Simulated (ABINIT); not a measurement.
ABINIT is run on LiAu3 (Pm-3m, 4 atoms in the cell), and the run fails. The aim is a self-consistent single point with DFT, LDA (PW92), plane waves, norm-conserving pseudopotentials (PseudoDojo nc-sr-04 LDA standard).

Cell that was meant: a = 3.9730 Å, b = 3.9730 Å, c = 3.9730 Å, α = 90.00°, β = 90.00°, γ = 90.00°.

Part of the input:

```
         0.5000000000    0.0000000000    0.5000000000
         0.5000000000    0.5000000000    0.0000000000
         0.0000000000    0.0000000000    0.0000000000
occopt 7
tsmear 0.136 eV
nband 39
kptopt 1
```

Output, abridged:

```
 Netcdf library supports MPI-IO
-instrng: 29 lines of input have been read from file run.abi

 For atom type 1, psp file is ./Au.upf
 For atom type 2, psp file is ./Li.upf

 inpspheads: deduce mpsang = 4, n1xccc = 2501.

=======================================================
 invars1m : enter jdtset= 0
  xred   is defined in input file
 ingeo: takes atomic coordinates from input array xred

--- !COMMENT
src_file: m_symfind.F90
src_line: 823
message: |
    The tolerance on symmetries =   1.000E-05 is bigger than 1.0e-8.
    In order to avoid spurious effects, the atomic coordinates have been
    symmetrized before storing them in the dataset internal variable.
    So, do not be surprised by the fact that your input variables (xcart, xred, ...)
    do not correspond exactly to the ones echoed by ABINIT, the latter being used to do the calculations.
    This is not a problem per se.
    Still, in order to avoid this symmetrization (e.g. for specific debugging/development), decrease tolsym to 1.0e-8 or lower,
    or (much preferred) use input primitive vectors that are accurate to better than 1.0e-8.
    This message will only be printed once, even if there are other datasets where tolsym is bigger than 1.0e-8.
...

 symlatt: the Bravais lattice is cP (primitive cubic)
 symspgr: spgroup= 221  Pm -3 m   (=Oh^1)
 symspgr: optical characteristics = isotropic

--- !ERROR
src_file: m_invars2.F90
src_line: 837
mpi_rank: 0
message: |
    The input keyword "ecut" is compulsory !
    Action: add a value for "ecut" in the input file.
...

 abinit_abort: decision taken to exit. Check above messages for more info
Abort(13) on node 0 (rank 0 in comm 0): application called MPI_Abort(MPI_COMM_WORLD, 13) - process 0

--- !ERROR
src_file: m_invars2.F90
src_line: 837
mpi_rank: 0
message: |
    The input keyword "ecut" is compulsory !
    Action: add a value for "ecut" in the input file.
...
```

Problem. From the messages shown, name the fault and mend the input.

Solution. The fault is no plane-wave cutoff. The cutoff has no default. To fix it, give the cutoff. The program stopped before any SCF iteration.

An input that runs soundly differs in these lines (not the only fix; some lines may just follow from the change or write a value another way):
```diff
+ecut 38 Ha
```

With that input, the run converged in 9 iterations: free energy E − TS -12240.64 eV; Fermi level (on the code's own zero) 10.71 eV; pressure -3.44 GPa (DFT, LDA (PW92), plane waves, norm-conserving pseudopotentials (PseudoDojo nc-sr-04 LDA standard)).

On the sound input: the starting cell comes from a database of published, mostly measured structures (it also holds non-ambient and calculated ones), without a prior relaxation at this level. With a pressure of about -3 GPa the cell is away from its equilibrium volume at this level.
